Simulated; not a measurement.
The parent structure is Al in the fcc (Cu type) structure (space group Fm-3m, No. 225; a = 4.040 Å). Axes: x, y, z lie along the cube axes.

The values are results of PBE, no spin-orbit coupling, earlier PAW set, not measurements.

For the base:

Shortest interatomic distance: 2.857 Å

Modification: a free-standing slab of 5 layers (5 atoms, 1 a layer) is cut normal to [111], with 15 Å of vacuum and the in-plane cell held at bulk.

**Question.** Predict the new excess energy per area of both faces.

**Answer.** The excess energy per area of both faces (slab less bulk energy over the cell's area: twice a surface energy) comes out as 1.7 J/m² (uncertain by up to 0.1 J/m²).

**Question.** How does this affect the change of the spacing d12 from its bulk value of 2.332 Å?

**Answer.** The change of the spacing d12 from its bulk value of 2.332 Å amounts to +2.0 %.

**Question.** Predict the new shortest interatomic distance.

**Answer.** The shortest interatomic distance remains 2.857 Å.

**Question.** Predict the new change of the spacing d23 from its bulk value of 2.332 Å.

**Answer.** The change of the spacing d23 from its bulk value of 2.332 Å comes out as +0.9 %.

The excess energy carries the mismatch between the slab's and the bulk's meshes. No phonon test of stability was made.
